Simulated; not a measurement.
# The (100) surface of rock-salt ZrC in its 1x1 cell (cut with top plane C + Zr, bottom plane C + Zr)

All values below come from PBE (plane waves to 420 eV, PAW).

Slab: 8 atoms, C4Zr4, 7.1 Å thick at the start (thin: gaps and levels are the slab's own); k 8x8x1, smearing 0.1 eV, dipole-corrected; all atoms relaxed; start symmetry kept, larger cells not searched; no spin, no spin-orbit, no U.

```yaml
work_function_of_the_top_face: 3.93 eV
energy_released_by_relaxation: 0.11 eV
cost: roughly 70 core-seconds
```
